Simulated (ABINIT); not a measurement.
# Several settings converged on NaBr (I4mm, 2 atoms in the cell)

```yaml
crystal:
  lattice:
    - [0.00000, 2.97008, 2.97008]
    - [2.97008, 0.00000, 2.97008]
    - [2.97008, 2.97008, 0.00000]
  atoms:
    - { symbol: Na, position: [0.00842, 0.00842, 0.99158] }
    - { symbol: Br, position: [0.50000, 0.50000, 0.50000] }
```

Base method: PBE, norm-conserving pseudopotentials (PseudoDojo nc-sr-05 PBE standard) (plane waves; ABINIT).

Base settings: pseudos = [Na.upf, Br.upf]; ecut = 88 Ry; ixc = 11; occopt = 3; tsmear = 0.00073499 Ha; ngkpt = 3 3 3; nshiftk = 1; shiftk = 0 0 0; potentials = PseudoDojo nc-sr-05 PBE standard; nband = 13.

The count of work is k-points × plane waves × bands × iterations; it is no time. 

**Shifted k-point meshes**

In this ladder: shiftk = 0.5 0.5 0.5.

Shifted meshes do not hold Γ, so a gap read on them misses any band edge there.

Only quantities that move along the ladder and can be compared are tabulated.

| ngkpt | free energy less the last step's (meV/atom) | gap on the mesh (eV) | count of work / last |
|---|---|---|---|
| 2 2 2 | 1.00 | 5.851 | 0.0090 |
| 3 3 3 | -0.01 | 5.153 | 0.030 |
| 4 4 4 | 0.00 | 4.794 | 0.060 |
| 6 6 6 | 0.00 | 4.488 | 0.19 |
| 8 8 8 | 0.00 | 4.369 | 0.43 |
| 10 10 10 | 0.00 | 4.312 | 0.75 |
| 11 11 11 | 0.00 | 4.294 | 1.0 |

Coarsest ngkpt that holds the free energy within 0.5 meV/atom of the last step, with all finer ones: 3 3 3, at 0.030 of the last step's count of work; the step before is off by 1.0 meV/atom.

**The SCF threshold**

In this ladder: tolvrs = default.

The mesh stays at the base's, so the ladder's end is converged at best in this setting alone.

Only quantities that move along the ladder and can be compared are tabulated; the gap is left out on so coarse a mesh.

| toldfe | pressure (GPa) | count of work / last |
|---|---|---|
| 0.0037 Ha | 0.31 | 0.18 |
| 0.00037 Ha | 1.49 | 0.23 |
| 3.7e-05 Ha | 1.49 | 0.23 |
| 3.7e-06 Ha | 1.35 | 0.32 |
| 3.7e-07 Ha | 1.35 | 0.32 |
| 3.7e-08 Ha | 1.35 | 0.36 |
| 3.7e-09 Ha | 1.35 | 0.36 |
| 3.7e-12 Ha | 1.35 | 0.45 |
| 3.7e-14 Ha | 1.35 | 1.0 |

Coarsest toldfe that holds the pressure within 0.05 GPa of the last step, with all finer ones: 3.7e-06 Ha, at 0.32 of the last step's count of work; the step before is off by 0.14 GPa.

**The width of Fermi-Dirac smearing**

The mesh stays at the base's, so the ladder's end is converged at best in this setting alone.

Only quantities that move along the ladder and can be compared are tabulated; the gap is left out on so coarse a mesh.

| tsmear | free energy less the last step's (meV/atom) | pressure (GPa) |
|---|---|---|
| 0.0367493 Ha | -109.00 | 2.46 |
| 0.0183747 Ha | -3.07 | 1.42 |
| 0.00734986 Ha | 0.00 | 1.35 |
| 0.00367493 Ha | 0.00 | 1.35 |

Widest tsmear that holds the pressure within 0.2 GPa of the last step, with all finer ones: 0.0183747 Ha; the step before is off by 1.1 GPa.

Widest tsmear that holds the free energy within 0.5 meV/atom of the last step, with all finer ones: 0.00734986 Ha; the step before is off by 3.1 meV/atom.

On the base run: the starting cell has typed, rounded lattice constants, without a prior relaxation at this level. Its lattice was rescaled by up to half a per cent. One atom was moved a little off its site on purpose.
